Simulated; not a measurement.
**Step by step: surface energy of the TiO2(101) slab, the mean of its two faces**

Subject: the surface energy of the TiO2(101) slab, the mean of its two faces. Reaction: 6 TiO2 (anatase) → cell A.

A: a slab of TiO2 (anatase, I4₁/amd) cut along (101), 18 atoms, oblique cell of 3.80 × 5.55 Å (19.8 Å²), symmetry C2/m within 0.02 Å, 9.4 Å thick under 16 Å of vacuum, in-plane vectors held at the crystal's; planes from bottom to top: (O | TiO | TiO | O) × 3; all atoms within 0.5 Å of the crystal's sites, in a cell too small to show a reconstruction; spin state with PBE: run without spin.

The program with PAW potentials; structures come from PBE relaxations, nuclei static, no net charge. The program runs with its PAW set soft_1. Other levels take these structures. The lattices are those relaxed with PBE, so at other levels the solids can be strained, which adds to the spread. A dispersion term (D3(BJ), or D4 for r2SCAN) was computed beside these levels and is taken off wherever the name lacks it. Space groups of crystals are read within 0.01 Å.

Total energies of the cells in eV, at zero smearing width. They compare only within one column; the weights balance every element.

```
cell               atoms  weight        r2SCAN           LDA
-----------------  -----  ------  ------------  ------------
A: TiO2(101) slab     18      +1  -21876.27743  -21389.14446
TiO2 (anatase)         6      −3   -7292.63743   -7130.35066
```

r2SCAN: (-21876.27743) − 3 × (-7292.63743) = 1.6349 eV; dividing by 2 × 19.790 Å² and converting at 16.022 J/m² per eV/Å² gives 0.66 J/m².

LDA: (-21389.14446) − 3 × (-7130.35066) = 1.9075 eV; dividing by 2 × 19.790 Å² and converting at 16.022 J/m² per eV/Å² gives 0.77 J/m².
